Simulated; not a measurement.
A structure of BN 3C with twin stacking, 10 layers off equilibrium:

```xyz
20
Lattice="2.5631 0.0000 0.0000 -1.2815 2.2197 0.0000 0.0000 0.0000 20.9272" Properties=species:S:1:pos:R:3 pbc="T T T"
B      0.0000     0.0000     0.0000
N      0.0000     0.0000     1.5695
B      0.0000     1.4798     2.0927
N      0.0000     1.4798     3.6623
B      0.0000     2.9596     4.1854
N      0.0000     2.9596     5.7550
B      0.0000     0.0000     6.2782
N      0.0000     0.0000     7.8477
B      0.0000     1.4798     8.3709
N      0.0000     1.4798     9.9404
B      0.0000     2.9596    10.4636
N      0.0000     2.9596    12.0331
B      0.0000     1.4798    12.5563
N      0.0000     1.4798    14.1259
B      0.0000     0.0000    14.6491
N      0.0000     0.0000    16.2186
B      0.0000     2.9596    16.7418
N      0.0000     2.9596    18.3113
B      0.0000     1.4798    18.8345
N      0.0000     1.4798    20.4040
```

Computed with PBE (plane waves to 420 eV, PAW). No spin–orbit coupling. Its k-point mesh 9×9×2, Fermi–Dirac width 0.01 eV.

### Question
What forces act on the atoms (eV/Å, in the order given), and what is the pressure?

### Answer
| atom | Fx | Fy | Fz |
|---|---|---|---|
| B1 | 0.000 | 0.000 | -0.105 |
| N2 | 0.000 | 0.000 | 0.171 |
| B3 | 0.000 | 0.000 | 0.137 |
| N4 | 0.000 | 0.000 | -0.011 |
| B5 | 0.000 | 0.000 | 0.001 |
| N6 | 0.000 | 0.000 | 0.005 |
| B7 | 0.000 | 0.000 | -0.005 |
| N8 | 0.000 | 0.000 | 0.009 |
| B9 | 0.000 | 0.000 | -0.017 |
| N10 | 0.000 | 0.000 | -0.185 |
| B11 | 0.000 | 0.000 | -0.105 |
| N12 | 0.000 | 0.000 | 0.171 |
| B13 | 0.000 | 0.000 | 0.137 |
| N14 | 0.000 | 0.000 | -0.011 |
| B15 | 0.000 | 0.000 | 0.001 |
| N16 | 0.000 | 0.000 | 0.005 |
| B17 | 0.000 | 0.000 | -0.005 |
| N18 | 0.000 | 0.000 | 0.009 |
| B19 | 0.000 | 0.000 | -0.017 |
| N20 | 0.000 | 0.000 | -0.185 |

Pressure: 0.17 GPa.
